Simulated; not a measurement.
Band structure of TiS2 (P-3m1, 3 atoms in the cell).

```xyz
3
Lattice="1.6699 -2.8923 0.0000 1.6699 2.8923 0.0000 0.0000 0.0000 5.5826" Properties=species:S:1:pos:R:3 pbc="T T T"
Ti     0.0000     0.0000     0.0000
S      1.6699     0.9641     1.3956
S      1.6699    -0.9641     4.1869
```

Level of theory: PBE (plane waves, PAW).

Settings: basis.ecutwfc = 420 eV; kpoints.mp_grid.grid = 11 11 6; hamiltonian.xc = pbe; hamiltonian.pseudopotentials = {kind: paw} (the program's default PAW files); scf.occupations.method = fermi_dirac; scf.occupations.width = 0.1 eV; kpoints.band_path.npoints = 8.

The starting cell has typed, rounded lattice constants, without a prior relaxation at this level. Its lattice was rescaled by a random factor within 2.5 % of one. Spin polarisation is off, so a magnetic state, if there is one, cannot be reached.

Levels in eV from the Fermi level, bands 9 to 15:
| point | 9 | 10 | 11 | 12 | 13 | 14 | 15 |
|---|---|---|---|---|---|---|---|
| Γ | -2.90 | 0.04 | 0.18 | 0.18 | 0.56 | 0.56 | 0.99 |
| M | -3.07 | -2.78 | -2.75 | -1.60 | 0.27 | 1.73 | 2.19 |
| K | -4.35 | -2.75 | -2.75 | -2.41 | 1.31 | 2.01 | 2.01 |
| A | -2.85 | -2.60 | -0.01 | -0.01 | 0.54 | 0.54 | 1.72 |
| L | -2.95 | -2.94 | -1.24 | -1.23 | -0.07 | 1.73 | 2.15 |
| H | -3.98 | -3.18 | -2.27 | -2.27 | 1.33 | 1.63 | 1.63 |

Bands cross the Fermi level along this path, so the cell is metallic at this level.

Keys are those of the program.
